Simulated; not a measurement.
Defect migration in rutile TiO2: interstitial Mg, charge state +2. The step: one Mg atom jumps by itself; the atom moves 1.46 Å along (0.00, 0.00, -0.49) of the unit cell; the moving atom starts with neighbours 2 O at 1.89, 4 O at 2.10 Å and ends with 2 O at 1.90, 3 O at 2.09, O at 2.10 Å. A PBE band (plane-wave PAW, one k-point at (0.250, 0.250, 0.250), 72 host sites, 54 SCF runs with any check of the saddle's order, static, no finite-size correction) gives a forward barrier of 0.25 eV. The saddle point's order was not checked, and it lies on a symmetry element of the cell, where a band can be held. The charge state is imposed; whether it is stable for some Fermi level was not computed. Sites that were not tried may lie lower.

Single points at the band's start and saddle point can refine it. Rough cost of one point, in units of the band's mean SCF on the same machine:

```csv
Level,Cost of one point
"PBE, a 2×2×2 k-point mesh shifted by half a step",about 4
"r2SCAN at 500 eV, one k-point at (0.250, 0.250, 0.250)",about 3
```

Problem. Which of these move the barrier by more than 0.1 eV, and how far does each move it?

Solution. Not one does. PBE, a 2×2×2 k-point mesh shifted by half a step: +0.03 eV; r2SCAN at 500 eV, one k-point at (0.250, 0.250, 0.250): +0.04 eV. Each functional is compared with PBE at the same k-points.

The program is a code for electronic structure.
